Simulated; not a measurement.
## MgO, element substitutions

The reference is MgO in the rock salt structure (space group Fm-3m, No. 225; a = 4.214 Å).

Each row replaces one element on all its sites; cell and atoms are relaxed.

All numbers come from PBEsol (PAW, no spin-orbit coupling).

```csv
variant,band gap,density
base,4.62 eV,3.58 g/cm³
Mg → Ca,3.54 eV,3.44 g/cm³
Mg → Sr,3.20 eV,5.12 g/cm³
O → F,zero,2.51 g/cm³
```

No phonon test of stability was made. As relaxed here, MgF is a hypothetical phase, not in the database extracts checked. All final runs are without spin polarisation. An odd electron count without spin: MgF.
